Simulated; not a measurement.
# Effect of S → O on HfS2

Base system: HfS2 in the CdI2 type structure (space group P-3m1, No. 164; a = 3.5475 Å, c = 5.5768 Å; layered, stacked along the Cartesian z axis).

One thing is altered: every S is replaced by O; the structure is relaxed again.

All numbers come from an electronic-structure code, PBEsol-D3(BJ), PAW, cutoff 420 eV, no spin-orbit coupling. Γ-centred 12×12×7 mesh, Fermi–Dirac width 0.05 eV, for the changed cell.

```yaml
volume_per_atom: 13.41 Å³ (base 20.26 Å³)
density: 8.69 g/cm³ (base 6.63 g/cm³)
lattice_parameter_a: 3.209 Å (base 3.547 Å)
c/a ratio: 1.407 (base 1.572)
space_group: P-3m1 (No. 164) (base P-3m1 (No. 164))
shortest_interatomic_distance: 2.089 Å (base 2.516 Å)
band_gap: 4.40 eV (base 0.45 eV)
gap_character: indirect, K–Γ (71 % along) → M (base indirect, Γ → L)
width_of_the_top_valence_band: 1.05 eV (base 2.39 eV)
```

Final structure:

```xyz
3
Lattice="3.2085 0.0000 0.0000 -1.6043 2.7787 0.0000 0.0000 0.0000 4.5140" Properties=species:S:1:pos:R:3 pbc="T T T"
Hf     0.0000     0.0000     0.0000
O      0.0000     1.8524     0.9657
O      1.6043     0.9262     3.5483
```

Cost of the whole job for the changed cell (relaxation, final SCF and bands): around 70 core-seconds (rough).

Spin-orbit coupling, missing from the scalar runs, can matter with Hf. No phonon test of stability was made. As relaxed here, HfO2 is a hypothetical phase, not in the database extracts checked.
